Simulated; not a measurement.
Band offset of BeTe/ZnSe (001) on Ge by the potential line-up, from a (001) superlattice of 6 double layers of BeTe and 6 of ZnSe (both in the zinc blende type), in-plane lattice that of Ge; the cell holds Be6Te6Zn6Se6; its two interfaces are unlike, and offsets are their mean. Offsets are the edge of ZnSe less that of BeTe.

Values marked by level come from PBE (plane waves to 420 eV, PAW); r2SCAN (plane waves to 500 eV, PAW); HSE06 (plane waves to 420 eV, PAW); HSE06 with spin-orbit coupling (plane waves to 420 eV, PAW). Geometries and values that name no level are of the first. Values not marked SOC have no spin–orbit coupling. Its k-point mesh 6×6×1, Fermi–Dirac width 0.01 eV. HSE06 ran on meshes of its own (4×4×1, 5×5×4); its edges and gaps are taken over the mesh and over extra points off it, mostly where PBE has its edges.

```
quantity (eV)                                         BeTe   ZnSe
---------------------------------------------------  -----  -----
valence edge over the bulk's mean potential (HSE06)  0.435  0.727
conduction edge over the same (HSE06)                2.946  2.928
```

In the superlattice the mean electrostatic potential energy in ZnSe lies -1.012 eV against that in BeTe (PBE).

Task: Work out the offsets and the type of alignment.

Result: Valence: 0.727 − (0.435) + (-1.012) = -0.720 eV. Conduction: 2.928 − (2.946) + (-1.012) = -1.030 eV. The junction is type II (staggered).
